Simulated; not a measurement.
## Band offsets of KF against MgSe

Offsets in eV, KF less MgSe, by the potential line-up in superlattices of n layers of MgSe and m of KF; lattices are PBE's; HSE06 edges stand on the PBE line-up; where a layer carries a field, the mean of both interfaces. Materials are held in the type named, stable or not.

Values marked by level come from PBE (plane waves to 420 eV, PAW); HSE06 (plane waves to 420 eV, PAW). Geometries and values that name no level are of the first. No spin–orbit coupling; PBE gaps are too small against experiment. HSE06 ran on meshes of its own (5×5×4, 5×4×5); its edges and gaps are taken over the mesh and over extra points off it, mostly where PBE has its edges.

```tsv
type and plane	in-plane lattice	n/m	interfaces	ΔEv PBE	ΔEc PBE	ΔEv HSE06	ΔEc HSE06
(1) rock salt (001)	KF	6/6	plain	-2.71	+1.56	-3.73	+1.69
(2) rock salt (001)	MgSe	6/6	plain	-3.86	+0.19	-4.86	+0.31
(3) rock salt (110)	BaO	7/7	plain	[?]	[?]	[?]	[?]
(4) rock salt (110)	KF	7/7	plain	-4.41	-0.06	-5.42	+0.07
(5) rock salt (110)	MgSe	7/7	plain	-4.06	+0.01	-5.06	+0.13
```

Task: Complete the blanks.

Result: 
- (3) rock salt (110), ΔEv PBE: -4.01
- (3) rock salt (110), ΔEc PBE: +0.07
- (3) rock salt (110), ΔEv HSE06: -5.01
- (3) rock salt (110), ΔEc HSE06: +0.20
